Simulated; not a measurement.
Step 3 of the relaxation of O on the Ti site in anatase TiO2, charge 0: positions (Å) and forces (eV/Å). Level of theory: PBE, PAW (plane waves to 420 eV). 2×2×2 shifted k-points, no spin polarisation. The relaxation began from host sites, with small random moves.

```
108
Lattice="11.3963 0.0000 0.0000 0.0000 11.3963 0.0000 0.0000 0.0000 9.7007" Properties=species:S:1:pos:R:3:forces:R:3 pbc="T T T"
O      0.0543     0.1850    -0.1160    0.2662    1.0099   -0.9436
Ti    -0.0118     1.8542     2.4173   -0.0107   -0.9938    0.2472
Ti     1.9422    -0.0042     7.2924   -0.0151    0.0144   -0.2741
Ti     1.8958     1.9052     4.8559   -0.0638   -0.0640   -0.2105
O     -0.0025     0.0046     2.0111    0.0216    0.2044    0.6063
O      0.0087     0.1059     7.8537   -0.0305    0.0429    0.5786
O     -0.0073     1.8721     0.4443    0.0443   -0.5855   -0.2999
O      0.0046     1.8906     4.4241   -0.0478    0.0644    0.0405
O      1.8545     0.0043     5.2866    0.0235   -0.0892    0.0451
O      1.8969     0.0627     9.2206    0.0203   -0.0217    0.1337
O      1.9069     1.9049     2.8502    0.0647    0.0415   -0.0389
O      1.9236     1.9078     6.8368    0.0106   -0.0840    0.1637
Ti     0.0136     3.8617    -0.0600   -0.0545    0.5815   -0.0334
Ti     0.0024     5.6848     2.3836   -0.0576    0.2243    0.0348
Ti     1.9076     3.7921     7.2589    0.0527    0.0580   -0.0985
Ti     1.8835     5.7068     4.8391   -0.0285   -0.0563   -0.0182
O     -0.0004     3.7567     1.9127   -0.0092   -0.2605   -0.1577
O      0.0010     3.7808     7.6635   -0.0117   -0.0046    0.0715
O      0.0018     5.6841     0.3872    0.0289   -0.1488   -0.1161
O     -0.0016     5.6921     4.3989    0.0352    0.0106    0.0128
O      1.8857     3.7997     5.2517    0.0434    0.0882    0.0958
O      1.9014     3.7918     9.2567    0.0593   -0.0053    0.0345
O      1.8917     5.6726     2.8282    0.0602    0.0061   -0.0010
O      1.9003     5.6956     6.8349    0.0025    0.0632    0.0457
Ti    -0.0147     7.6569    -0.0201    0.0000    0.5958    0.2279
Ti    -0.0251     9.5247     2.3535    0.0925    0.4805   -0.4041
Ti     1.9018     7.6011     7.2722   -0.0882   -0.0741   -0.0226
Ti     1.8744     9.4988     4.8392   -0.1193    0.0941   -0.1055
O     -0.0007     7.5775     1.9775   -0.0076   -0.3547    0.0843
O     -0.0044     7.6021     7.6842    0.0744   -0.0019   -0.1223
O      0.0162     9.4676     0.4468   -0.0335   -0.8442    0.0021
O      0.0000     9.5170     4.4327    0.0176   -0.0758    0.0831
O      1.8909     7.6016     5.2569    0.0084   -0.0181    0.0869
O      1.9091     7.5843     9.2598    0.0922   -0.0255   -0.0070
O      1.9001     9.4924     2.8505    0.1070   -0.0487    0.0051
O      1.8887     9.5011     6.8574   -0.0397    0.0835    0.1065
Ti     3.8233    -0.0024     0.0696    0.3522    0.0304    0.2618
Ti     3.7803     1.9167     2.4370   -0.0167    0.0503    0.2022
Ti     5.6897    -0.0049     7.3099    0.1754    0.0043   -0.2089
Ti     5.6970     1.8926     4.8698   -0.0092   -0.0162   -0.1257
O      3.8068    -0.0003     2.0209   -0.0246   -0.0497   -0.1386
O      3.7913    -0.0078     7.7391   -0.2363   -0.0288    0.0618
O      3.8032     1.9065     0.4415   -0.0066   -0.0723   -0.0743
O      3.7961     1.8829     4.4426    0.0486    0.0054   -0.0090
O      5.6997     0.0002     5.3030   -0.0264   -0.0190    0.0627
O      5.6954     0.0107     9.3098   -0.2161   -0.0206    0.0568
O      5.6969     1.9063     2.8671   -0.0563   -0.0127   -0.0009
O      5.6943     1.8904     6.8750   -0.0207   -0.0207    0.0535
Ti     3.8083     3.7972     0.0012    0.0195    0.0306   -0.0169
Ti     3.8009     5.6962     2.4249   -0.0009   -0.0300    0.0776
Ti     5.6934     3.7992     7.2818    0.0323    0.0051   -0.0796
Ti     5.6905     5.6973     4.8507    0.0714    0.0026   -0.0255
O      3.8011     3.8011     2.0093    0.0091    0.0118   -0.0365
O      3.8028     3.7962     7.6970   -0.0113    0.0249   -0.0003
O      3.8032     5.6924     0.4204   -0.0186    0.0497   -0.0132
O      3.7975     5.7018     4.4255   -0.0508    0.0160   -0.0311
O      5.6962     3.7925     5.2783   -0.0067    0.0428    0.0486
O      5.6987     3.7944     9.2817   -0.0549    0.0148   -0.0132
O      5.6984     5.6883     2.8503   -0.0530    0.0088   -0.0049
O      5.6987     5.6977     6.8497   -0.0173   -0.0054    0.0512
Ti     3.7845     7.5948    -0.0067    0.0402   -0.0352    0.0224
Ti     3.7734     9.4737     2.4474    0.0051   -0.0067    0.0989
Ti     5.6989     7.5937     7.2816    0.1111    0.0051   -0.0559
Ti     5.7002     9.4984     4.8603    0.0741    0.0224   -0.0991
O      3.7977     7.5886     2.0066   -0.0186    0.0456   -0.0268
O      3.8045     7.6022     7.6876   -0.0722    0.0070    0.0366
O      3.7997     9.4939     0.4377   -0.0665    0.0285   -0.0906
O      3.7980     9.5135     4.4418   -0.0279   -0.0071   -0.0355
O      5.7066     7.6021     5.2737   -0.0312   -0.0349    0.0385
O      5.6992     7.5902     9.2786   -0.1053    0.0076   -0.0222
O      5.6980     9.4889     2.8619   -0.0623   -0.0016   -0.0056
O      5.6998     9.5030     6.8685   -0.0288    0.0256    0.0867
Ti     7.6192     0.0180     0.0512    0.1251   -0.0693    0.2435
Ti     7.5826     1.9159     2.4453    0.1163   -0.0062    0.0506
Ti     9.4531    -0.0189     7.3128   -0.1672    0.0337    0.1199
Ti     9.5011     1.8979     4.8525    0.0759   -0.0744   -0.1654
O      7.5951     0.0035     2.0239    0.0066   -0.0375   -0.0929
O      7.5934    -0.0019     7.7399   -0.0575   -0.0236   -0.1877
O      7.5885     1.9033     0.4391   -0.0100    0.0686   -0.0432
O      7.5948     1.8856     4.4470   -0.0401    0.0067    0.0257
O      9.5494     0.0052     5.2796   -0.0306   -0.0418    0.0691
O      9.4742     0.0274     9.2362   -0.2234   -0.0515   -0.0555
O      9.4867     1.9086     2.8640   -0.0369    0.0379   -0.0539
O      9.4723     1.8985     6.8490    0.0068   -0.0066    0.0782
Ti     7.6099     3.8045    -0.0033   -0.0522    0.0041    0.1062
Ti     7.5985     5.6978     2.4248    0.0406   -0.0187    0.0387
Ti     9.4830     3.7728     7.2635   -0.0582    0.0875   -0.0879
Ti     9.4983     5.6965     4.8398    0.0103    0.0576    0.0054
O      7.5947     3.7967     2.0053   -0.0064    0.0471   -0.0137
O      7.5903     3.7951     7.6955    0.0213    0.0078   -0.0184
O      7.5931     5.6948     0.4253   -0.0044   -0.0247   -0.0379
O      7.6008     5.6997     4.4258   -0.0178   -0.0093   -0.0070
O      9.5141     3.7987     5.2581   -0.0432   -0.0157    0.0961
O      9.4908     3.7990     9.2612    0.0790   -0.0365   -0.0122
O      9.5023     5.6740     2.8297    0.0038   -0.0120   -0.0045
O      9.4886     5.6913     6.8413    0.0141    0.0042    0.0326
Ti     7.5921     7.6037     0.0007    0.1109    0.0179    0.0090
Ti     7.5832     9.4857     2.4376    0.1428   -0.0151    0.0678
Ti     9.4962     7.5791     7.2646   -0.0103    0.0307    0.0025
Ti     9.5196     9.5108     4.8435    0.0480   -0.0036   -0.0845
O      7.5952     7.5883     2.0132    0.0001    0.0327   -0.0291
O      7.5970     7.6005     7.6959   -0.0410    0.0126   -0.0003
O      7.5837     9.4910     0.4416    0.0230    0.0345   -0.0603
O      7.6029     9.5160     4.4384   -0.0702    0.0113    0.0108
O      9.5061     7.5993     5.2715    0.0050   -0.0179    0.0127
O      9.4889     7.5779     9.2708   -0.0916    0.0166   -0.0092
O      9.4972     9.4847     2.8487   -0.1615   -0.0229    0.0112
O      9.4957     9.5098     6.8583    0.0850   -0.0075    0.0846
```

The cell's energy here lies 2.77 eV above the relaxed end, reached after 37 steps.
